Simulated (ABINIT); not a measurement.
**Several settings converged on HfC (I4mm, 2 atoms in the cell)**

```
HfC
1.0
    0.00000     2.33160     2.33160
    2.33160     0.00000     2.33160
    2.33160     2.33160     0.00000
Hf C
1 1
Cartesian
  0.00000   0.00000   0.05000
  2.33160   2.33160   2.33160
```

Base method: LDA (PW92), norm-conserving pseudopotentials (PseudoDojo nc-sr-04 LDA standard) (plane waves; ABINIT).

Base settings: pseudos = [Hf.upf, C.upf]; ecut = 41 Ha; ixc = 7; occopt = 3; tsmear = 0.00367493 Ha; ngkpt = 6 6 6; nshiftk = 1; shiftk = 0 0 0; potentials = PseudoDojo nc-sr-04 LDA standard; nband = 13.

The count of work is k-points × plane waves × bands × iterations; it is no time. Core times come from one kind of shared machine, to one figure; runs under 30 s give none.

**Shifted k-point meshes**

In this ladder: shiftk = 0.5 0.5 0.5.

Only quantities that move along the ladder and can be compared are tabulated.

| ngkpt | free energy less the last step's (meV/atom) | pressure (GPa) | largest difference of a force vector from the last step's (eV/Å) | count of work / last | core time / last (rough) |
|---|---|---|---|---|---|
| 2 2 2 | -56.36 | -14.63 | 0.206 | 0.011 | – |
| 4 4 4 | 19.28 | -15.00 | 0.034 | 0.072 | 0.1 |
| 6 6 6 | 4.25 | -15.14 | 0.026 | 0.23 | 0.3 |
| 8 8 8 | 0.58 | -15.20 | 0.000 | 0.52 | 0.6 |
| 10 10 10 | 0.00 | -15.22 | 0.000 | 1.0 | 1 |

Coarsest ngkpt that holds the free energy within 5 meV/atom of the last step, with all finer ones: 6 6 6, at 0.23 of the last step's count of work and about 0.3 of the last step's time; the step before is off by 19 meV/atom.

Coarsest ngkpt that holds the pressure within 0.2 GPa of the last step, with all finer ones: 6 6 6, at 0.23 of the last step's count of work and about 0.3 of the last step's time; the step before is off by 0.22 GPa.

Coarsest ngkpt that holds the forces within 0.005 eV/Å of the last step, with all finer ones: 8 8 8; the step before is off by 0.026 eV/Å.

**The k-point mesh at a smearing width of 0.05 eV**

In this ladder: tsmear = 0.00183747 Ha.

The second cell is the first with its lattice scaled by 0.98.

Only quantities that move along the ladder and can be compared are tabulated.

```tsv
ngkpt	free energy less the last step's (meV/atom)	energy of the compressed cell less the first (meV/atom)	pressure (GPa)	largest difference of a force vector from the last step's (eV/Å)	count of work / last	core time / last (rough)
4 4 4	32.64	-43.99	-16.01	0.059	0.10	–
6 6 6	5.41	-39.37	-15.21	0.034	0.24	0.2
9 9 9	1.58	-39.46	-15.21	0.012	0.60	0.5
11 11 11	0.00	-39.14	-15.16	0.000	1.0	1
```

Coarsest ngkpt that holds the energy of the compressed cell less the first within 2 meV/atom of the last step, with all finer ones: 6 6 6, at 0.24 of the last step's count of work and about 0.2 of the last step's time; the step before is off by 4.8 meV/atom.

Coarsest ngkpt that holds the pressure within 0.5 GPa of the last step, with all finer ones: 6 6 6, at 0.24 of the last step's count of work and about 0.2 of the last step's time; the step before is off by 0.85 GPa.

Coarsest ngkpt that holds the forces within 0.02 eV/Å: not settled: the last two steps still differ by 0.012 eV/Å, over half the tolerance, so the ladder does not show it.

**The SCF threshold**

In this ladder: tolvrs = default.

The mesh stays at the base's, so the ladder's end is converged at best in this setting alone.

Only quantities that move along the ladder and can be compared are tabulated.

```tsv
toldfe	pressure (GPa)	largest difference of a force vector from the last step's (eV/Å)	count of work / last	core time / last (rough)
0.0037 Ha	-14.60	0.015	0.29	0.4
3.7e-05 Ha	-14.99	0.000	0.35	0.5
3.7e-07 Ha	-15.13	0.000	0.53	–
3.7e-14 Ha	-15.13	0.000	1.0	1
```

Coarsest toldfe that holds the forces within 0.005 eV/Å of the last step, with all finer ones: 3.7e-05 Ha, at 0.35 of the last step's count of work; the step before is off by 0.015 eV/Å.

Coarsest toldfe that holds the pressure within 0.2 GPa of the last step, with all finer ones: 3.7e-05 Ha, at 0.35 of the last step's count of work; the step before is off by 0.53 GPa.

On the base run: the starting cell has typed, rounded lattice constants, without a prior relaxation at this level. Its lattice was rescaled by up to half a per cent. One atom was moved a little off its site on purpose. In the base run, with a pressure of about -15 GPa the cell is away from its equilibrium volume at this level.
